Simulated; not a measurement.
Consider a 20-atom cell of Sr(Hf,Sn)O3 started in the perovskite structure, site fractions Hf 0.500, Sn 0.500, short-range order -1.00 among the nearest mixed sites of the first mixed sublattice (0 is random, a negative value favours unlike neighbours), space group P-1 at the end. Its start:

```xyz
20
Lattice="4.0893 4.1345 0.0008 -4.0902 4.1354 -0.0009 0.0017 -0.0001 8.1767" Properties=species:S:1:pos:R:3 pbc="T T T"
Sr    -0.0360    -0.0157     0.0009
Sr     0.0397     0.0065     4.1040
Sr     0.0268     4.1154     0.0157
Sr    -0.0222     4.1450     4.0852
Sn     2.0483     2.0633     2.0490
Hf     2.0480     2.0626     6.1377
Hf    -2.0411     2.0637     2.0496
Sn    -2.0427     2.0637     6.1369
O      2.4434     1.9773     0.0020
O      1.6513     2.1489     4.0957
O     -2.4315     2.1603     0.0072
O     -1.6543     1.9695     4.0905
O     -1.9602     4.1294     2.1574
O     -2.0365     4.1336     6.0146
O      1.9746     4.1354     1.9346
O      2.0411     4.1269     6.2542
O      0.0026     1.9982     1.6559
O      0.0050     2.0546     6.5313
O      0.0061     6.2681     2.4415
O     -0.0003     6.2072     5.7424
```

All values below come from PBE (plane waves to 420 eV, PAW). No spin–orbit coupling. Its k-point mesh 4×4×3, Fermi–Dirac width 0.01 eV.

Predict the alloy's volume, bond lengths and gap.


- volume per atom = 13.81 Å³
- O–Sr bonds (within 1.22 times the sum of covalent radii) = 2.721 Å on average, from 2.540 to 2.910 (32)
- Hf–Sr bonds (within 1.22 times the sum of covalent radii) = 3.556 Å on average, from 3.434 to 3.692 (16)
- Sn–Sr bonds (within 1.22 times the sum of covalent radii) = 3.556 Å on average, from 3.429 to 3.688 (16)
- O–Sn bonds (within 1.22 times the sum of covalent radii) = 2.090 Å on average, from 2.089 to 2.092 (12)
- check of the structure type = not passed: over a tenth of the atoms count other neighbours than the ideal type within 1.2 times their shortest bond (scaled by covalent radii), so no mixing enthalpy is given
- PBE gap over the mesh and listed points off it = 3.94 eV
